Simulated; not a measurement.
## A computed series for Ga3Co: response to strain

Take Ga3Co (space group P4_2/mnm, No. 136; a = 6.168 Å, c = 6.361 Å; non-magnetic) as the base. Axes: x, y, z lie along a, b, c of the conventional cell.

Strains are applied to the cell and any free atomic positions relax; under biaxial strain the out-of-plane vector relaxes too.

Level of theory: plane-wave PAW DFT at the PBEsol level (unnamed code 420 eV), without spin-orbit coupling.

Notes on the quantities. pressure: mean of the normal stresses, compression positive; energy relative to the base: free energy F.

```json
[
 {"change": "base", "volume per atom": "15.13 Å³", "pressure": "0.0 GPa", "energy relative to the base": "0 meV/atom"},
 {"change": "biaxial strain −3.19 %, plane normal [001], relaxed out of plane", "volume per atom": "14.63 Å³", "pressure": "5.2 GPa", "energy relative to the base": "+23 meV/atom"},
 {"change": "biaxial strain +1.66 %, plane normal [001], relaxed out of plane", "volume per atom": "15.39 Å³", "pressure": "-2.3 GPa", "energy relative to the base": "+5.5 meV/atom"},
 {"change": "biaxial strain +2.65 %, plane normal [001], relaxed out of plane", "volume per atom": "15.54 Å³", "pressure": "-3.5 GPa", "energy relative to the base": "+14 meV/atom"},
 {"change": "uniaxial strain ε_zz = −4.34 %", "volume per atom": "14.47 Å³", "pressure": "?", "energy relative to the base": "?"}
]
```

Question: Complete the table.

Answer: 
- uniaxial strain ε_zz = −4.34 %, pressure: 5.1 GPa
- uniaxial strain ε_zz = −4.34 %, energy relative to the base: +15 meV/atom

Without a gap, meshes like the base's 6×6×6 leave anisotropic stresses uncertain by several tenths of a GPa, and small strain energies with them. No phonon test of stability was made. Seeded moments were not kept for the base. The final runs are not spin-polarised.
